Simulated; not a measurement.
The parent structure is Nb in the bcc (W type) structure (space group Im-3m, No. 229; a = 3.310 Å). Axes: x, y, z lie along the cube axes.

Perturbation: uniaxial stress, 0.5 GPa tension along z, with the cell and atoms free to relax against it.

Levels (PAW): PBE (420 eV, spin-orbit coupling left out); r2SCAN (500 eV, scalar-relativistic without spin-orbit coupling).

The geometry is relaxed with PBE.

PBE pressure: -0.2 GPa

With r2SCAN at the same geometry, the pressure falls by 1.1 GPa to -1.3 GPa.

Single points use the geometry relaxed with PBE. Their cutoffs differ, which shifts pressures a little. Load acts through the strain it causes; cell and atoms are relaxed under it. Stability under load was not tested beyond the relaxation. All final runs are without spin polarisation.
